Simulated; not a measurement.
## Fault energy of cubic AlAs on sliding a {111} glide plane along <112>

Cell of 6 layers at fixed height, atoms free along the normal alone. Materials are held in the type named, stable or not.

Calculation: PBE (plane waves to 420 eV, PAW). Spin–orbit coupling is left out; PBE gaps are too small against experiment.

| slide (a/6<112>) | γ (mJ/m²) |
|---|---|
| 0.2 | 590 |
| 0.4 | 1181 |
| 0.5 | 1259 |
| 0.6 | 1185 |
| 0.8 | 605 |
| 1.25 | … |

Problem. Fill in the missing entries.

Solution. 
- 1.25, γ (mJ/m²): 1658
